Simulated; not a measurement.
GaAs (zinc blende), {100} plane, cut in the gap of 1.44 Å between As and Ga layers, slip along <100>. One fault in a tilted cell, atoms relaxed along the normal alone, height held. The relaxation kept the symmetry of its start, so a lower minimum of less symmetry isn't excluded. Γ-centred 7×7×2 mesh, Fermi-Dirac smearing of 0.05 eV. On the geometry relaxed with PBE (plane waves, PAW), PBE's highest fault energy of the shifts 1/6, 1/3, 1/2 and 2/3 is 2.35 J/m². Scalar-relativistic, no spin-orbit coupling.

**Question.** What does r2SCAN give on the same geometry, and which way does PBE differ? What does the single point cost against one with a GGA (PBEsol)?

**Answer.** 2.60 J/m²: PBE lies below it by 10 %. The others differ from it by -15 % (LDA), -13 % (PBEsol). A single point costs roughly 2 times PBEsol's. r2SCAN is a yardstick, not the exact value, and runs at PBE's lattice, where the bulk stands at -4.6 GPa in LDA, -2.8 GPa in PBEsol, -2.7 GPa in r2SCAN.
